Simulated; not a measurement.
# GeTe (Fm-3m, No. 225, 2 atoms in the cell; start COD 1539475): properties by level of theory

```json
[
 {"level (code)": "LDA", "lattice parameter a (Å)": "[?]", "cohesive energy (eV/atom)": "[?]"},
 {"level (code)": "PBE-D3(BJ)", "lattice parameter a (Å)": "5.923", "cohesive energy (eV/atom)": "[?]"},
 {"level (code)": "r²SCAN+rVV10", "lattice parameter a (Å)": "5.942", "cohesive energy (eV/atom)": "3.30"}
]
```

### Question
Complete the blanks.

### Answer

- LDA, lattice parameter a (Å): 5.862
- LDA, cohesive energy (eV/atom): 4.02
- PBE-D3(BJ), cohesive energy (eV/atom): 3.53

Caveats: a distance lies near a switch of the dispersion term, which can move the cell (PBE-D3(BJ)); the relaxation could not lower the start's symmetry, so the cell can be a saddle point above a distorted one (LDA, PBE-D3(BJ), r²SCAN+rVV10). The program's density-functional and Hartree–Fock values are scalar-relativistic unless marked +SOC, with PAW data made under PBE.

Free atoms are spin-polarised, in the lowest state found; at levels without +SOC their spin–orbit coupling is left out.

The computed numbers hold no vibrational or temperature effects.
